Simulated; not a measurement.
Consider a 20-atom cell of Ba(Ti,Zr)O3 started in the perovskite structure, site fractions Ti 0.750, Zr 0.250, short-range order -0.33 among the nearest mixed sites (0 is random, a negative value favours unlike neighbours), space group Pm at the end. Its start:

```xyz
20
Lattice="4.0981 4.1194 0.0039 -4.0947 4.1160 0.0018 0.0022 0.0057 8.2480" Properties=species:S:1:pos:R:3 pbc="T T T"
Ba    -0.0230    -0.0398     0.0281
Ba    -0.0064    -0.0178     4.0876
Ba    -0.0150     4.0786     0.0324
Ba    -0.0156     4.0888     4.0889
Ti     1.9627     1.9604     1.9804
Ti     2.0536     2.0540     6.0728
Ti    -2.1423     1.9541     2.0906
Zr    -2.0441     2.0531     6.2123
O      2.0716     2.0905     0.1455
O      2.0757     2.0965     4.2206
O     -2.0217     2.0942     0.1265
O     -2.0185     2.1072     4.0952
O     -2.0162     4.2170     2.1142
O     -2.0382     4.2051     6.2362
O      2.0781     4.2141     2.1253
O      2.0576     4.0713     6.2422
O      0.0846     2.1007     2.1161
O      0.0828     2.0707     6.2389
O      0.0813     6.2139     2.1256
O     -0.0550     6.1899     6.2427
```

Level of theory: PBE (plane waves to 420 eV, PAW). No spin–orbit coupling; the runs are not spin-polarised; PBE gaps are too small against experiment. Its k-point mesh 4×4×3, Fermi–Dirac width 0.01 eV.

Question: Predict the alloy's volume, bond lengths and gap.

Answer: 
* **volume per atom**: 13.78 Å³
* **Ba–O bonds**: 2.901 Å on average, from 2.802 to 2.995 (48)
* **Ba–Ti bonds**: 3.546 Å on average, from 3.413 to 3.691 (24)
* **O–Ti bonds**: 2.035 Å on average, from 1.832 to 2.319 (18)
* **Ba–Zr bonds**: 3.569 Å on average, from 3.546 to 3.607 (8)
* **check of the structure type**: not passed: over a tenth of the atoms count other neighbours than the ideal type within 1.2 times their shortest bond (scaled by covalent radii), so no mixing enthalpy is given
* **PBE gap over the mesh and listed points off it**: 2.47 eV
